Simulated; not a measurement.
System: L1₀ (CuAu-type) FePd. Method: r²SCAN0 (PAW).

Settings: plane-wave cutoff 520 eV, 10×10×8 k mesh (along the axes of the cell as run), Fermi–Dirac smearing 0.05 eV, spin-polarised with parallel moments, scalar-relativistic PAW data made under PBE.

Cell (relaxed at this level):

```
CELL_PARAMETERS angstrom
      2.75041     0.00000     0.00000
      0.00000     2.75041     0.00000
      0.00000     0.00000     3.71545
ATOMIC_POSITIONS crystal
  Fe 0.00000 0.00000 0.00000
  Pd 0.50000 0.50000 0.50000
```
Starting moments (μB, in the order of the record's atoms Fe Pd): 3.0 0.0.

Give the computed magnetic moment (largest site, within a sphere).


* **magnetic moment (largest site, within a sphere)**: 3.58 μB

Moments are spin moments.

The program is a quantum-chemistry and plane-wave code.
